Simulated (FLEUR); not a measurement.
A user runs FLEUR on RbAu (Pm-3m, 2 atoms in the cell) and asks whether the run is sound. The aim is a self-consistent single point with DFT, PBEsol, all-electron FLAPW (FLEUR), scalar-relativistic valence.

The input file:

```xml
# input of inpgen
RbAu crystal
&input film=f /
7.8385764060 0.0000000000 0.0000000000
0.0000000000 7.8385764060 0.0000000000
0.0000000000 0.0000000000 7.8385764060
1.0
1.0 1.0 1.0

2
79 0.0000000000 0.0000000000 0.0000000000
37 0.5000000000 0.5000000000 0.5000000000

&comp jspins=1 /
&exco xctyp='PBEs' /
&kpt div1=8 div2=8 div3=8 gamma=t /
&end /
# inp.xml
<?xml version="1.0" encoding="UTF-8" standalone="no"?>
<fleurInput fleurInputVersion="0.39">
   <comment>
      RbAu crystal                                                                                        
   </comment>
   <calculationSetup>
      <cutoffs Kmax="3.8" Gmax="15.2" GmaxXC="15.2" numbands="0"/>
      <scfLoop itmax="80" minDistance="0.00001" maxIterBroyd="15" imix="Anderson" alpha="0.05" precondParam="0.0" spinf="2.0"/>
      <coreElectrons ctail="T" frcor="F" kcrel="0" coretail_lmax="0"/>
      <xcFunctional name="PBEs" relativisticCorrections="F"/>
      <magnetism jspins="1"/>
      <soc l_soc="F" theta="0.0" phi="0.0" spav="F"/>
      <expertModes spex="0" secvar="F"/>
      <geometryOptimization l_f="T" forcealpha="1.0" forcemix="BFGS" epsdisp="0.00001" epsforce="0.00001"/>
      <ldaU l_linMix="F" mixParam="0.05" spinf="1.0"/>
   </calculationSetup>
   <cell>
      <bzIntegration valenceElectrons="26.0" mode="hist" fermiSmearingEnergy="0.00367493">
         <kPointListSelection listName="default-1"/>
         <!-- k-points included here -->
         <xi:include xmlns:xi="http://www.w3.org/2001/XInclude" href="kpts.xml"> </xi:include>
      </bzIntegration>
      <!-- symmetry operations included here -->
      <xi:include xmlns:xi="http://www.w3.org/2001/XInclude" href="sym.xml"> </xi:include>
      <bulkLattice scale="1.0">
         <bravaisMatrix>
            <row-1>    7.8385764059999996     0.0000000000000000     0.0000000000000000</row-1>
            <row-2>    0.0000000000000000     7.8385764059999996     0.0000000000000000</row-2>
            <row-3>    0.0000000000000000     0.0000000000000000     7.8385764059999996</row-3>
         </bravaisMatrix>
      </bulkLattice>
   </cell>
   <atomSpecies>
      <species name="Gold (Au)" element="Au" atomicNumber="79">
         <mtSphere radius="1.74" gridPoints="925" logIncrement="0.015"/>
         <atomicCutoffs lmax="10" lnonsphr="8"/>
         <electronConfig flipSpins="F">
            <coreConfig>(1s1/2) (2s1/2) (2p1/2) (2p3/2) (3s1/2) (3p1/2) (3p3/2) (4s1/2) (3d3/2) (3d5/2) (4p1/2) (4p3/2) (5s1/2) (4d3/2) (4d5/2) (4f5/2) (4f7/2)</coreConfig>
            <valenceConfig>(5p1/2) (5p3/2) (6s1/2) (5d3/2) (5d5/2)</valenceConfig>
            <stateOccupation state="(6s1/2)" spinUp="0.5" spinDown="0.5"/>
         </electronConfig>
         <energyParameters s="6" p="6" d="5" f="5"/>
         <lo type="SCLO" l="1" n="5" eDeriv="0"/>
      </species>
      <species name="Rubidium (Rb)" element="Rb" atomicNumber="37">
         <mtSphere radius="1.74" gridPoints="925" logIncrement="0.014"/>
         <atomicCutoffs lmax="10" lnonsphr="8"/>
         <electronConfig flipSpins="F">
            <coreConfig>(1s1/2) (2s1/2) (2p1/2) (2p3/2) (3s1/2) (3p1/2) (3p3/2) (3d3/2) (3d5/2)</coreConfig>
            <valenceConfig>(4s1/2) (4p1/2) (4p3/2) (5s1/2)</valenceConfig>
            <stateOccupation state="(5s1/2)" spinUp="0.5" spinDown="0.5"/>
         </electronConfig>
         <energyParameters s="5" p="5" d="4" f="4"/>
         <lo type="SCLO" l="0" n="4" eDeriv="0"/>
         <lo type="SCLO" l="1" n="4" eDeriv="0"/>
      </species>
   </atomSpecies>
   <atomGroups>
      <atomGroup species="Gold (Au)">
         <relPos label="                   1">.0000000000 .0000000000 .0000000000</relPos>
         <force calculate="T" relaxXYZ="TTT"/>
      </atomGroup>
      <atomGroup species="Rubidium (Rb)">
         <relPos label="                   2">1.000/2.000 1.000/2.000 1.000/2.000</relPos>
         <force calculate="T" relaxXYZ="TTT"/>
      </atomGroup>
   </atomGroups>
   <output dos="F" band="F" slice="F">
      <checks vchk="F" cdinf="F"/>
      <bandDOS minEnergy="-.5*Htr" maxEnergy="0.5*Htr" sigma="0.015" storeEVData="T"/>
      <vacuumDOS vacdos="F" integ="F" star="F" nstars="0" locx1="0.0" locy1="0.0" locx2="0.0" locy2="0.0" nstm="0" tworkf="0.0"/>
      <unfoldingBand unfoldBand="F" supercellX="1" supercellY="1" supercellZ="1"/>
      <plotting iplot="0" polar="F">
         <plot TwoD="T" vec1="  1.0  0.0  0.0" vec2="  0.0  1.0  0.0" vec3="  0.0  0.0  1.0" zero="  0.0  0.0  0.0" file="plot"/>
      </plotting>
      <chargeDensitySlicing numkpt="0" minEigenval="0.0" maxEigenval="0.0" nnne="0" pallst="F"/>
      <specialOutput eonly="F"/>
      <magneticCircularDichroism mcd="F" energyLo="-10.0" energyUp="0.0"/>
   </output>
  <!-- We include the file relax.xml here to enable relaxations (see documentation) -->
  <xi:include xmlns:xi="http://www.w3.org/2001/XInclude" href="relax.xml"> <xi:fallback/> </xi:include>
</fleurInput>
```

The program printed (abridged):

```
      Welcome to FLEUR        (www.flapw.de)
      MaX-Release 8.1          (www.max-centre.eu)

 ========== k-point set info ==========
 Selected k-point list: default-1
 k-point list type: mesh
 8 x 8 x 8
 Number of k points: 35

 ------------Calculation Setup---------------------------
           1           5           7          35
 Number of basis functions:          478
 Iteration:     1   Distance:      12.85402020 me/bohr^3
 Iteration:     2   Distance:      11.38639371 me/bohr^3
 Iteration:     3   Distance:       4.67662887 me/bohr^3
 Iteration:     4   Distance:       2.45835803 me/bohr^3
 Iteration:     5   Distance:       0.85489979 me/bohr^3
   [... 8 lines left out ...]
 Iteration:    14   Distance:       0.00013793 me/bohr^3
 Iteration:    15   Distance:       0.00001701 me/bohr^3
 Iteration:    16   Distance:       0.00001582 me/bohr^3
 Iteration:    17   Distance:       0.00000786 me/bohr^3
 Run finished successfully
 Stop message:
   Structural relaxation: Done

[file out, last iteration]
             iter=     18
[...]
          total density-effective poten   -3.8410090765E+04
          total charge density-energy d   -4.5906018883E+02
 Updated energy parameters for spin:           1
[...]
 fermi energy and band-weighting factors:

[...]
FERMIE:
          first approx. to ef    (T=0)  :   0.206028 htr   (energy of the highest occ. eigenvalue)
          number of occ. states  (T=0)  :        455
          first approx. to seigv (T=0)  : -12.611090 htr
          sum of weights of occ. states :  13.000000
          sum of semicore charge        :   0.000000 e
FERHIS:  Fermi-Energy by histogram:
          bandgap                     :   0.014188 htr
   [... lines left out ...]
          charge neutrality (T=0)     :   0.000000    (zero if the highest occ. eigenvalue is "entirely" occupied)
     EF_NEWTON:  Adjust Fermi-Energy by Newton-Method.
 Direct bandgap for spin            1 :    6.7478288538637715E-002  Htr
 ---->    free energy=                    -22022.0825908890 htr
   [... lines left out ...]
 ---->    total electron energy=          -22022.0825777373 htr
 ***** TOTAL FORCES ON ATOMS *****
 TOTAL FORCE FOR ATOM TYPE=  1  X=  0.000   Y=  0.000   Z=  0.000
                       FX_TOT= 0.000000 FY_TOT= 0.000000 FZ_TOT= 0.000000
 TOTAL FORCE FOR ATOM TYPE=  2  X=  3.919   Y=  3.919   Z=  3.919
                       FX_TOT= 0.000000 FY_TOT= 0.000000 FZ_TOT= 0.000000
 Structural relaxation: Done
```

FLEUR gives forces in its relaxation mode, with a further iteration, so its stop message speaks of a relaxation.

Q: Is this run sound? If not, what is wrong?

A: The run is not sound. The fault is muffin-tin spheres that are too small. Small spheres let core charge leak out and need a larger plane-wave cutoff. To fix it, use larger spheres that still don't overlap. The run converged in 17 iterations without an error; against the sound input the free energy rises by 2.91 eV/atom and the gap on the mesh goes from 0.240 to 0.386 eV.

An input that runs soundly differs in these lines (not the only fix; some lines may just follow from the change or write a value another way):
```diff
-         <mtSphere radius="1.74" gridPoints="925" logIncrement="0.015"/>
+         <mtSphere radius="2.68" gridPoints="925" logIncrement="0.015"/>
-         <mtSphere radius="1.74" gridPoints="925" logIncrement="0.014"/>
+         <mtSphere radius="2.68" gridPoints="925" logIncrement="0.014"/>
```

With that input, the run converged in 15 iterations: free energy E − TS -599257.2165 eV; top of the valence band (on the code's own zero) 3.87 eV; gap on the k-point mesh 0.24 eV (DFT, PBEsol, all-electron FLAPW (FLEUR), scalar-relativistic valence).

On the sound input: the starting cell comes from a database of published, mostly measured structures (it also holds non-ambient and calculated ones), without a prior relaxation at this level. Its lattice was rescaled by a random factor within 2.5 % of one. Spin-orbit coupling is off. Values depend on the basis (sphere radii, cutoffs, local orbitals), which need not be converged.

These are the values that this program gave, and no reference: the default basis lacks the next d shell.
